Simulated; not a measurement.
Consider Ca(OH)₂ (space group P-3m1, No. 164; a = 3.561 Å, c = 4.768 Å; layered).

It is then changed as follows: cell and atoms relaxed at a pressure of 3 GPa.

Levels (PAW): PBEsol (420 eV, no spin-orbit coupling); HSE06 (420 eV, no spin-orbit coupling).

The geometry is relaxed with PBEsol.

| Item | Value |
|---|---|
| PBEsol lowest conduction level above the VBM at special points | Γ 4.46 eV; M 5.71 eV; A 6.26 eV |

### Question
What does HSE06 give at this geometry for the lowest conduction level above the VBM at special points?

### Answer
The lowest conduction level above the VBM at special points becomes Γ 6.40 eV; M 7.76 eV; A 8.30 eV (PBEsol: Γ 4.46 eV; M 5.71 eV; A 6.26 eV).

Single points use the geometry relaxed with PBEsol. The levels and masses belong to the bands next to the band gap. Load acts through the strain it causes; cell and atoms are relaxed under it. Stability against distortions was not tested. No dispersion term is included in the PBEsol runs.
